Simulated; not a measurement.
Starting structure for a constructed model of the (111) surface of fcc Cu, a pseudomorphic layer of Mn in the host's stacking (bottom of the slab: a bare face, its two planes held).

```yaml
crystal:
  lattice:
    - [2.56680, 0.00000, 0.00000]
    - [-1.28340, 2.22291, 0.00000]
    - [0.00000, 0.00000, 29.00000]
  atoms:
    - { symbol: Cu, position: [0.33333, 0.66667, 0.27776] }
    - { symbol: Cu, position: [0.66667, 0.33333, 0.35003] }
    - { symbol: Cu, position: [0.00000, 0.00000, 0.42230] }
    - { symbol: Cu, position: [0.33333, 0.66667, 0.49457] }
    - { symbol: Cu, position: [0.66667, 0.33333, 0.56683] }
    - { symbol: Cu, position: [0.00000, 0.00000, 0.63910] }
    - { symbol: Mn, position: [0.33333, 0.66667, 0.72224] }
```

Calculation: PBE (plane waves to 420 eV, PAW).

Model: 7-atom slab, 12.9 Å thick at the start with caps and adatoms (thin: gaps and levels are the slab's own), 17x17x1 mesh, Fermi-Dirac 0.1 eV, dipole correction, 2 atoms held, the rest relaxed; held to the start's symmetry, so lower structures may exist; spin-polarised, with the Mn layer ferromagnetic (3.0 μB on Mn), since the 1x1 cell leaves no room for the antiferromagnetic orders that such layers favour; no spin-orbit, no U. Held atoms (counted from 1): 1, 2.

Which atoms move most when this structure relaxes, how far, and what energy is gained?

the energy falls by 0.098 eV. In PBE it is, or lies within 0.01 eV a 1x1 cell of, the lowest of the 2 structures of its composition computed so far; subsurface sites and larger cells were not tried. Moves over a fifth of the largest (Å, atoms counted from 1):

```tsv
atom	Δx	Δy	Δz
Mn7	0.00	0.00	-0.25
```

Path of the relaxation:

```tsv
step	E − E_final (eV)	largest force component (eV/Å)
1	0.098	0.641
2	0.003	0.135
3	0.000	0.024
4	0.000	0.022
5	0.000	0.000
```
